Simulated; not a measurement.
Step 2 of the relaxation of Mg on the Ga site + 1 H in beta Ga2O3, charge 0: positions (Å) and forces (eV/Å). Method: PBE, PAW (plane waves to 420 eV). 2×2×2 shifted k-points, no spin polarisation. The relaxation began from host sites, with small random moves. Other starts of this defect can end lower.

```
121
Lattice="12.4550 0.0000 0.0019 0.0000 9.2503 0.0000 -2.7845 0.0000 11.4200" Properties=species:S:1:pos:R:3:forces:R:3 pbc="T T T"
Mg    -0.1527     0.0430     3.9539   -1.3788   -1.2400   -1.6330
Ga     1.5686     1.5711     1.7492    0.1769   -0.6241    0.3582
Ga     3.2561    -0.0095     3.8904    0.2404    0.0243    0.2707
Ga     4.8287     1.5342     1.1793    0.0416    0.1223   -0.0089
Ga     6.2287     1.5398     4.5398   -0.1420    0.1020    0.1081
Ga     7.7751    -0.0059     1.7958   -0.2039    0.0240    0.0400
Ga     9.4806     1.5361     3.9218    0.7051    0.4802    0.3395
Ga    11.0326     0.0179     1.1465    0.0102   -0.3987    0.1342
O     -0.9904     1.5957     4.2417   -1.0701    1.1142    0.4442
O      1.9105     0.0041     0.6038   -0.0386   -0.0491   -0.2181
O      1.4418    -0.0325     3.1594    1.5108    0.0056   -1.0424
O      3.4621     1.5477     2.4793    0.1192    0.0972    0.0124
O      2.9237     1.5362     5.1098    0.0151   -0.1162   -0.3162
O      5.8265    -0.0014     1.4643    0.1277   -0.0085    0.0184
O      5.2374    -0.0002     4.2502   -0.2294   -0.0138   -0.0571
O      8.1162     1.5387     0.6281    0.0607   -0.0465    0.0487
O      7.5930     1.5464     3.2293    0.0640   -0.0729   -0.0795
O      9.6940     0.0266     2.5199    0.2360   -0.1457   -0.3553
O      9.1988    -0.0127     5.0984   -0.2596    0.0861   -0.3518
O     12.0723     1.5229     1.4668   -0.2537    0.2525    0.0762
Ga    -1.3813     0.0081    10.2442    0.0553   -0.0396    0.0473
Ga     0.1687     1.5546     7.5681   -0.5787    1.1767    0.4502
Ga     1.9177     0.0002     9.6445   -0.0547   -0.0772   -0.0181
Ga     3.4357     1.5462     6.8838    0.1577   -0.0280    0.0140
Ga     4.8547     1.5464    10.2544   -0.0412   -0.1186   -0.0519
Ga     6.3706     0.0014     7.5089   -0.0164   -0.0292   -0.0293
Ga     8.1389     1.5516     9.6268   -0.0574   -0.0579   -0.1355
Ga     9.6397     0.0258     6.8723    0.2668   -0.6264    0.3877
O     -2.3749     1.5484     9.9424   -0.0039    0.0769    0.0487
O      0.5396    -0.0146     6.5394    0.6025    0.4446   -1.1623
O     -0.0138     0.0199     8.9493    0.1376   -0.0898    0.0550
O      2.0737     1.5519     8.2003   -0.0123    0.0079    0.1569
O      1.5712     1.5426    10.7986    0.0052    0.0438    0.0614
O      4.4297    -0.0003     7.1911   -0.0030    0.0777    0.0215
O      3.8557    -0.0037     9.9638    0.0090    0.1000    0.0108
O      6.7255     1.5388     6.3384   -0.0170   -0.0034   -0.0787
O      6.2137     1.5390     8.9395    0.0935    0.0377    0.0049
O      8.2931    -0.0023     8.2028    0.0188    0.0418    0.0230
O      7.7914     0.0009    10.8017   -0.1119    0.0573   -0.3805
O     10.6507     1.5441     7.1612    0.5984   -0.1072    0.1934
Ga     0.0069     3.1137     4.5216    0.0197   -0.5852    0.2837
Ga     1.5450     4.6439     1.8053   -0.0429   -0.1479    0.1656
Ga     3.2813     3.0751     3.9175    0.0933    0.0107    0.1731
Ga     4.8273     4.6205     1.1764    0.1552    0.0590    0.1312
Ga     6.2297     4.6276     4.5411    0.0337   -0.1601   -0.0553
Ga     7.7651     3.0826     1.7932    0.0259    0.1243    0.0212
Ga     9.5219     4.6217     3.9196    0.0009   -0.0171    0.0989
Ga    11.0481     3.0934     1.1802    0.1747   -0.0944    0.1207
O     -0.9927     4.6180     4.2517   -0.1036    0.5943   -0.0346
O      1.8802     3.1006     0.6291    0.0510    0.0949   -0.2252
O      1.3965     3.0740     3.2387   -0.0654    0.1221   -0.2630
O      3.4678     4.6204     2.4825   -0.0886    0.0034    0.0313
O      2.9538     4.6272     5.0968   -0.0007   -0.0822   -0.0503
O      5.8307     3.0787     1.4680   -0.0712   -0.0106   -0.0311
O      5.2180     3.0822     4.2515    0.2081   -0.0380    0.0402
O      8.1131     4.6248     0.6225    0.0138   -0.0393   -0.0450
O      7.5977     4.6187     3.2253   -0.0225    0.0116   -0.0266
O      9.6825     3.0988     2.4797   -0.1227   -0.1071    0.0089
O      9.1507     3.0866     5.0997   -0.0516   -0.0331   -0.1022
O     12.0610     4.6313     1.4703   -0.0704   -0.0634   -0.0267
Ga    -1.3819     3.0931    10.2533   -0.0689   -0.0181    0.0152
Ga     0.1504     4.6035     7.5012    0.0169    0.3150   -0.0727
Ga     1.9197     3.0915     9.6414    0.0619    0.0029    0.0028
Ga     3.4352     4.6305     6.8881    0.0371   -0.1091   -0.0210
Ga     4.8604     4.6264    10.2478   -0.0350    0.0221    0.0062
Ga     6.3816     3.0854     7.5004   -0.0129    0.0021   -0.0380
Ga     8.1317     4.6279     9.6340    0.0327   -0.0075   -0.0838
Ga     9.6690     3.0786     6.8808   -0.0878    0.3539   -0.1049
O     -2.3825     4.6265     9.9601    0.0453    0.0744    0.0065
O      0.4916     3.1031     6.3336    0.0028   -0.4702    0.1819
O     -0.0034     3.1039     8.9627   -0.0163   -0.1970   -0.1683
O      2.0670     4.6276     8.2030    0.0530   -0.0141    0.0388
O      1.5662     4.6259    10.8077   -0.0092    0.0107   -0.0802
O      4.4356     3.0819     7.1879   -0.0357    0.0842   -0.0064
O      3.8579     3.0843     9.9622   -0.0113    0.0400   -0.0120
O      6.7201     4.6244     6.3304   -0.0299    0.0072    0.1059
O      6.2199     4.6257     8.9279    0.0145   -0.0148    0.0997
O      8.3030     3.0848     8.1972   -0.0800   -0.0211    0.0841
O      7.7939     3.0795    10.8018   -0.0042    0.0166    0.0558
O     10.6652     4.6289     7.1907   -0.0463   -0.1027   -0.0055
Ga    -0.0225     6.1984     4.5482    0.4357   -0.7855   -0.3366
Ga     1.5892     7.6778     1.7566   -0.1457    0.6547    0.3089
Ga     3.2920     6.1569     3.9208    0.0287    0.0934    0.0951
Ga     4.8469     7.7023     1.1715   -0.0986   -0.0027    0.1040
Ga     6.2342     7.7084     4.5361   -0.1031   -0.0550    0.1271
Ga     7.7690     6.1586     1.8000    0.0815   -0.0148    0.0247
Ga     9.5305     7.6997     3.9295   -0.1889   -0.4729    0.1480
Ga    11.0599     6.1817     1.1821   -0.2386   -0.4620    0.0048
O     -1.0294     7.6365     4.2039   -0.2750    0.7117    0.1919
O      1.8921     6.1618     0.6140    0.0136   -0.0670   -0.2660
O      1.3945     6.1526     3.2216   -0.2675    0.0620    0.1317
O      3.4807     7.6872     2.4843    0.1379   -0.0911   -0.0521
O      2.9614     7.7030     5.1180   -0.1814    0.0627   -0.7109
O      5.8370     6.1664     1.4691   -0.0393   -0.1683   -0.0396
O      5.2317     6.1609     4.2452    0.0929    0.1509    0.0226
O      8.1262     7.7122     0.6345    0.0161   -0.0073   -0.1126
O      7.5954     7.7104     3.2258    0.2674    0.0325   -0.0502
O      9.6854     6.1483     2.4794   -0.2171    0.0767    0.0795
O      9.1409     6.1445     5.1090    0.0107    0.1076   -0.2149
O     12.0387     7.7013     1.4626    0.3261    0.7930    0.1096
Ga    -1.3814     6.1719    10.2340   -0.0381   -0.0559    0.0545
Ga     0.1655     7.6716     7.5100   -0.5548   -1.1862    0.9338
Ga     1.9139     6.1638     9.6340    0.0569   -0.0086   -0.0269
Ga     3.4401     7.7086     6.8751    0.1786   -0.0672    0.4421
Ga     4.8603     7.7109    10.2516   -0.0592   -0.0862    0.0910
Ga     6.3832     6.1677     7.5074   -0.0466   -0.0416   -0.1022
Ga     8.1350     7.7043     9.6307    0.0166   -0.0382   -0.0833
Ga     9.6654     6.1697     6.8858   -0.0731   -0.0864   -0.0240
O     -2.3737     7.7157     9.9412   -0.0231   -0.0563    0.0293
O      0.5096     6.1696     6.3186    0.0105   -0.0155    0.3141
O     -0.0065     6.1482     8.9381    0.0039    0.1480   -0.0718
O      2.0702     7.7075     8.1995   -0.0250   -0.0068    0.0760
O      1.5625     7.7014    10.8026    0.0067    0.0325   -0.0640
O      4.4357     6.1655     7.1869    0.0291    0.0464    0.0384
O      3.8571     6.1664     9.9617    0.0236    0.0596    0.0071
O      6.7181     7.7069     6.3388   -0.0225    0.0477   -0.0613
O      6.2182     7.7119     8.9409    0.0585   -0.0197   -0.0025
O      8.2993     6.1678     8.2061   -0.0018    0.0176    0.0007
O      7.7942     6.1633    10.8044   -0.0230    0.0638   -0.0227
O     10.6722     7.7023     7.1554    0.0150    0.4748    0.0384
H      0.2501     0.0695     5.6308    0.0682    0.0615    1.2418
```

The cell's energy here lies 1.49 eV above the relaxed end, reached after 10 steps.
